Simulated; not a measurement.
**Cubic perovskite LaAlO₃ (cubic high-temperature phase): cohesive energy by level of theory**

No measured value is used here.

| level (code) | value (eV/atom) | cell (Å³/atom) |
|---|---|---|
| LDA | 7.83 | 10.45 |
| PBE | 6.67 | 11.08 |
| PBEsol | 7.14 | 10.73 |
| r²SCAN | 6.83 | 10.86 |
| HSE06 | 6.54 | 10.77 |
| PBE0 | 6.55 | 10.78 |

Density-functional levels without +SOC have no spin–orbit coupling, which shifts binding energies of heavy elements. LDA, PBE, PBEsol, r²SCAN, HSE06, PBE0: the free atom's electronic state is in doubt. The La atom was started with three unpaired electrons under LDA and PBEsol but with one under PBE and r²SCAN, so part of the difference between these levels can come from the atom. LDA, PBE, PBEsol, r²SCAN, HSE06, PBE0: the relaxation could not lower the start's symmetry, so the cell can be a saddle point above a distorted one. Each level is taken at its own relaxed cell. Cutoffs and k meshes differ between the levels. The program's density-functional and Hartree–Fock values are scalar-relativistic unless marked +SOC, with PAW data made under PBE.

The program is an electronic-structure code.
